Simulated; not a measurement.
The starting structures come from a database of crystals and need not be the phases stable at ambient conditions.

By PBEsol, the system below comes out a metal.

Here is the system:

```
CELL_PARAMETERS angstrom
      2.73098     0.00000     0.00000
     -1.36549     2.36510     0.00000
      0.00000     0.00000     4.42849
ATOMIC_POSITIONS crystal
  Rh 0.66667 0.33333 0.75000
  Rh 0.33333 0.66667 0.25000
```

Space group of this cell: P6_3/mmc, hcp (Mg type). The cell is taken as given; by PBEsol its mean pressure is -13.7 GPa.

Method: PBEsol (plane waves, PAW).

The current runs along the normal of the first two printed vectors; no spin-orbit coupling. Scaled by the factor s: the length along the current (ions clamped). Meshes 24×24×14 and 42×42 across the current in all rows.

| s | mean pressure (GPa) | ballistic conductance per area (both spins) (× 10¹⁵ S/m²) |
|---|---|---|
| 0.97 | -6.1 | 2.23 |
| 1.00 | -13.7 | 2.35 |
| 1.03 | -19.5 | ? |

### Question
Take the slope of the ballistic conductance per area (both spins) against ln s from the two given rows, extrapolate to s = 1.03, and say what the run there gives.

### Answer
Slope = (2.23 − 2.35) / ln 0.97 = 3.94 × 10¹⁵ S/m². The line gives 2.35 + (3.94) × ln 1.03 = 2.47 × 10¹⁵ S/m². The run gives 2.32 × 10¹⁵ S/m², 0.15 × 10¹⁵ S/m² under the line, 126 % of the predicted step.
